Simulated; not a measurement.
Si on the Al site (broken-bond start) in corundum (start: the Al site; started 0.95 Å off site, one bond broken; 120-site cell, 2×2×2 Γ-centred sampling). Computed with PBE, PAW (plane waves to 420 eV). Total energies of the localised charge states, counted from that of charge +1, and their image corrections (point charge with alignment); the host's valence-band maximum lies at 7.358 eV on the cells' energy zero and its gap is 5.85 eV.

| charge | moment (μB) | E − E(first) (eV) | correction (eV) |
|---|---|---|---|
| +1 | not spin-polarised | 0.000 | 0.191 |
| 0 | 1.0 | 13.549 | 0.000 |
| −1 | not spin-polarised | 25.968 | 0.152 |

Task: Derive the transition levels above the valence-band maximum and say which of them are thermodynamic.

Result: A level is the Fermi energy at which two charges have equal formation energy: ε(q/q′) = [E(q′) + corr(q′) − E(q) − corr(q)] / (q − q′) − E_VBM.
ε(+1/0) = [(13.549 + 0.000) − (0.000 + 0.191)] / 1 − 7.358 = 6.00 eV
ε(0/−1) = [(25.968 + 0.152) − (13.549 + 0.000)] / 1 − 7.358 = 5.21 eV
Charge 0 lies above the lower envelope where its neighbours cross, so the level that counts is ε(+1/−1) = [(25.968 + 0.152) − (0.000 + 0.191)] / 2 − 7.358 = 5.61 eV.
Thermodynamic levels at least 0.1 eV inside the gap: (+1/−1) at 5.61 eV. They hold to tenths of an eV in this cell. Only the charges listed were compared. The geometries come from one start. Flagged in the runs: a host whose relaxation on this sampling wasn't shown to rest, a strain field that reaches the edge of the cell.
